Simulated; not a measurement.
Start from BeSe in the zinc blende structure (space group F-43m, No. 216; a = 5.1289 Å).

Levels (PAW): PBEsol (420 eV, no SOC); HSE06 (420 eV, no spin-orbit coupling).

Its gap is 2.47 eV with PBEsol and 3.45 eV with HSE06.

Perturbation: a negative pressure, −2 GPa.

With PBEsol the gap becomes 2.52 eV.

**Question.** If the HSE06 correction stayed the same, what would the HSE06 gap be, and what does the HSE06 run give?

**Answer.** A rigid correction of +0.98 eV gives 3.50 eV. The HSE06 run gives 3.50 eV, so the two effects roughly add.

Single points use the geometry relaxed with PBEsol. HSE06 was sampled on its mesh, a few special points and the semilocal edge points, so its gap is an upper bound. Load acts through the strain it causes; cell and atoms are relaxed under it. No phonon test of stability was made.
